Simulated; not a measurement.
System: interstitial Al in spinel MgAl2O4 (charge state +3). The step: several atoms move together, Mg the farthest; the atom moves 2.22 Å along (0.19, -0.19, 0.00) of the unit cell; the moving atom starts with neighbours Mg at 2.40; O at 1.89, 2 O at 2.01, 2 O at 2.19, O at 2.38 Å and ends with Mg at 2.40; O at 1.89, 2 O at 2.01, 2 O at 2.19, O at 2.38 Å. A PBE band (plane-wave PAW, the Γ point alone, 56 host sites, 272 SCF runs with any check of the saddle's order, static, no finite-size correction) gives a forward barrier of 0.85 eV. The check of the saddle point's order was inconclusive, and it lies on a symmetry element of the cell, where a band can be held. The charge state is imposed; whether it is stable for some Fermi level was not computed. Sites that were not tried may lie lower.

Single points at the band's start and saddle point can refine it. Rough cost of one point, in units of the band's mean SCF on the same machine:

```
Level                                             Cost of one point
------------------------------------------------  -----------------
PBE, a 2×2×2 k-point mesh shifted by half a step            about 6
r2SCAN at 500 eV, the Γ point alone                         about 3
```

**Question.** Which of these move the barrier by more than 0.1 eV, and how far does each move it?

**Answer.** Not one does. PBE, a 2×2×2 k-point mesh shifted by half a step: +0.01 eV; r2SCAN at 500 eV, the Γ point alone: +0.01 eV. Each functional is compared with PBE at the same k-points.

The program is an electronic-structure code.
